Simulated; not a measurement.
An input for (CdS)4/(MgSe)4 wurtzite (10-10) superlattice on CdS (MgSe held in this type, which need not be the stable form):

Input:
```yaml
crystal:
  lattice:
    - [4.196479606, 0.0, 0.0]
    - [0.0, 6.828895088, 0.0]
    - [0.0, 0.0, 29.21959657]
  atoms:
    - { symbol: Cd, position: [0.0, 0.0, 0.0] }
    - { symbol: S, position: [0.0, 0.376, 0.0] }
    - { symbol: Cd, position: [0.5, 0.5, 0.0414566] }
    - { symbol: S, position: [0.5, 0.876, 0.0414566] }
    - { symbol: Cd, position: [0.5, 0.0, 0.1243698] }
    - { symbol: S, position: [0.5, 0.376, 0.1243698] }
    - { symbol: Cd, position: [0.0, 0.5, 0.1658264] }
    - { symbol: S, position: [0.0, 0.876, 0.1658264] }
    - { symbol: Cd, position: [0.0, 0.0, 0.2487397] }
    - { symbol: S, position: [0.0, 0.376, 0.2487397] }
    - { symbol: Cd, position: [0.5, 0.5, 0.2901962] }
    - { symbol: S, position: [0.5, 0.876, 0.2901962] }
    - { symbol: Cd, position: [0.5, 0.0, 0.3731095] }
    - { symbol: S, position: [0.5, 0.376, 0.3731095] }
    - { symbol: Cd, position: [0.0, 0.5, 0.4145661] }
    - { symbol: S, position: [0.0, 0.876, 0.4145661] }
    - { symbol: Mg, position: [0.0, 0.0, 0.4978994] }
    - { symbol: Se, position: [0.0, 0.376, 0.4978994] }
    - { symbol: Mg, position: [0.5, 0.5, 0.5397761] }
    - { symbol: Se, position: [0.5, 0.876, 0.5397761] }
    - { symbol: Mg, position: [0.5, 0.0, 0.6235296] }
    - { symbol: Se, position: [0.5, 0.376, 0.6235296] }
    - { symbol: Mg, position: [0.0, 0.5, 0.6654063] }
    - { symbol: Se, position: [0.0, 0.876, 0.6654063] }
    - { symbol: Mg, position: [0.0, 0.0, 0.7491598] }
    - { symbol: Se, position: [0.0, 0.376, 0.7491598] }
    - { symbol: Mg, position: [0.5, 0.5, 0.7910365] }
    - { symbol: Se, position: [0.5, 0.876, 0.7910365] }
    - { symbol: Mg, position: [0.5, 0.0, 0.8747899] }
    - { symbol: Se, position: [0.5, 0.376, 0.8747899] }
    - { symbol: Mg, position: [0.0, 0.5, 0.9166666] }
    - { symbol: Se, position: [0.0, 0.876, 0.9166666] }
basis:
  ecutwfc: 420
  ecutrho_ratio: 4
  xc_grid: 2
kpoints:
  mp_grid: { grid: [6, 4, 1] }
hamiltonian:
  xc: pbe
  dispersion: none
  pseudopotentials: { kind: paw }
scf:
  n_extra_bands: 27
  occupations: { method: fermi_dirac, width: 0.01 }
output:
  forces: true
  stress: true
  eigenstates:
    kpoints:
      - [0, 0, 0]
      - [0, 0, 0.5]
      - [0.5, 0.5, 0]
      - [0.5, 0, 0]
      - [0, 0.5, 0]
    e_range: [-4.0, 6.0]
    localisation: true
relax:
  f_tol: 0.02
  max_steps: 60
  cell: { fix: [a, b, angles], stress_tol: 0.08 }
```

Computed with PBE (plane waves to 420 eV, PAW). Spin–orbit coupling is left out. Its k-point mesh 6×4×1, Fermi–Dirac width 0.01 eV.

Question: Write the closing report of this run, without the band table and long remarks, to eight decimals at most.

Answer: 
```
SCF converged after 6 iterations
Free energy (F): -132425.973992 eV
Harris-Foulkes:  -132425.973992 eV  (|F-HF|=4.95e-10)
Internal energy: -132425.973992 eV  (E = F + TS)
E sigma→0 (E₀):  -132425.973992 eV
Fermi energy:    5.980082 eV
--- Per-component energies (eV) ---
  E_band       = -10382.269838
  E_kinetic    = 6451.306800
  E_local      = -68427.905951  (includes V_loc(G=0)·N_el)
  E_nonlocal   = -3511.860838
  E_hartree    = 30748.738538
  E_xc         = -3259.060574
  E_vxc        = -3560.213984  (∫ρ·V_xc dr)
  E_paw        = -55098.076481  (= ΣΔE_a)
  E_vpaw       = -2831.071174  (= ΣTr[D̂ρ^β])
  E_aug_tail   = -0.004573  (compensation charges beyond the density's cutoff)
  E_ewald      = -39329.110913
  E_smearing   = 0.000000  (= −TS)
  E_closure    = 0.000000  (closes the sum)
  Σ components = -132425.973992   (vs F -132425.973992, Δ=0.00e0)
--- Forces (eV/Å), atoms counted from 1 ---
  atom   1  Cd    0.00000000     0.00227168     0.00389554
  atom   2  S      0.00000000    -0.00063052    -0.00747813
  atom   3  Cd     0.00000000    -0.00388712     0.00043939
  atom   4  S      0.00000000     0.00127070    -0.00602210
  atom   5  Cd     0.00000000     0.00525508    -0.00027711
  atom   6  S      0.00000000    -0.00124260     0.00132181
  atom   7  Cd    0.00000000    -0.00027500    -0.00271466
  atom   8  S      0.00000000     0.00139829    -0.00369918
  atom   9  Cd    0.00000000    -0.00027500     0.00271466
  atom  10  S      0.00000000     0.00139829     0.00369918
  atom  11  Cd     0.00000000     0.00525508     0.00027711
  atom  12  S      0.00000000    -0.00124260    -0.00132181
  atom  13  Cd     0.00000000    -0.00388712    -0.00043939
  atom  14  S      0.00000000     0.00127070     0.00602210
  atom  15  Cd    0.00000000     0.00227168    -0.00389554
  atom  16  S      0.00000000    -0.00063052     0.00747813
  atom  17  Mg    0.00000000    -0.00531151    -0.00802080
  atom  18  Se     0.00000000     0.00154644    -0.00405689
  atom  19  Mg    0.00000000     0.00164265     0.00091973
  atom  20  Se     0.00000000     0.00133356     0.00308455
  atom  21  Mg    0.00000000    -0.00131407    -0.00188825
  atom  22  Se     0.00000000    -0.00100601    -0.00055308
  atom  23  Mg    0.00000000     0.00014651     0.00084862
  atom  24  Se     0.00000000    -0.00118997     0.00141305
  atom  25  Mg    0.00000000     0.00014651    -0.00084862
  atom  26  Se     0.00000000    -0.00118997    -0.00141305
  atom  27  Mg    0.00000000    -0.00131407     0.00188825
  atom  28  Se     0.00000000    -0.00100601     0.00055308
  atom  29  Mg    0.00000000     0.00164265    -0.00091973
  atom  30  Se     0.00000000     0.00133356    -0.00308455
  atom  31  Mg    0.00000000    -0.00531151     0.00802080
  atom  32  Se    0.00000000     0.00154644     0.00405689
  max |Σ_I F_I| component: 1.63e-5 eV/Å
--- Stress (GPa, compression-positive) ---
        0.415102       0.000000      0.000000
        0.000000       0.273714      0.000000
       0.000000      0.000000      -0.012883
  P = ⅓ Tr σ = 0.2253 GPa (2.253 kbar)
--- Relaxed structure (4 steps of the walk, 4 accepted, 1 SCFs on fresh bases) ---
  F+E_penalty+E_count = -132425.97399168 eV   max|allowed force component| = 8.021e-3 eV/Å   (the final SCF, on the basis selected at the relaxed cell)
  cell:  # Å, volume = 842.5577 Å³
    - [4.19647961, 0.0, 0.0]
    - [0.0, 6.82889509, 0.0]
    - [0.0, 0.0, 29.40113463]
  atoms:
    - { symbol: Cd, position: [0.0, 0.00717831, 0.00202413] }
    - { symbol: S, position: [0.0, 0.38381193, -0.00011835] }
    - { symbol: Cd, position: [0.50000000, 0.50738680, 0.04151653] }
    - { symbol: S, position: [0.50000000, 0.88378299, 0.04331242] }
    - { symbol: Cd, position: [0.50000000, 0.00723904, 0.12560246] }
    - { symbol: S, position: [0.50000000, 0.38404527, 0.12403869] }
    - { symbol: Cd, position: [0.0, 0.50715381, 0.16539166] }
    - { symbol: S, position: [0.0, 0.88376538, 0.16675046] }
    - { symbol: Cd, position: [0.0, 0.00715381, 0.24917440] }
    - { symbol: S, position: [0.0, 0.38376538, 0.24781560] }
    - { symbol: Cd, position: [0.50000000, 0.50723904, 0.28896361] }
    - { symbol: S, position: [0.50000000, 0.88404527, 0.29052738] }
    - { symbol: Cd, position: [0.50000000, 0.00738680, 0.37304953] }
    - { symbol: S, position: [0.50000000, 0.38378299, 0.37125364] }
    - { symbol: Cd, position: [0.0, 0.50717831, 0.41254193] }
    - { symbol: S, position: [0.0, 0.88381193, 0.41468442] }
    - { symbol: Mg, position: [0.0, -0.01088523, 0.49490353] }
    - { symbol: Se, position: [0.0, 0.36853522, 0.49737649] }
    - { symbol: Mg, position: [0.50000000, 0.49188931, 0.53944113] }
    - { symbol: Se, position: [0.50000000, 0.87073383, 0.53838046] }
    - { symbol: Mg, position: [0.50000000, -0.00907879, 0.62217466] }
    - { symbol: Se, position: [0.50000000, 0.37044818, 0.62283107] }
    - { symbol: Mg, position: [0.0, 0.49121026, 0.66568461] }
    - { symbol: Se, position: [0.0, 0.87078369, 0.66527816] }
    - { symbol: Mg, position: [0.0, -0.00878974, 0.74888146] }
    - { symbol: Se, position: [0.0, 0.37078369, 0.74928790] }
    - { symbol: Mg, position: [0.50000000, 0.49092121, 0.79239140] }
    - { symbol: Se, position: [0.50000000, 0.87044818, 0.79173499] }
    - { symbol: Mg, position: [0.50000000, -0.00811069, 0.87512493] }
    - { symbol: Se, position: [0.50000000, 0.37073383, 0.87618561] }
    - { symbol: Mg, position: [0.0, 0.48911477, 0.91966254] }
    - { symbol: Se, position: [0.0, 0.86853522, 0.91718957] }
```

Cost: roughly 30 core-minutes.
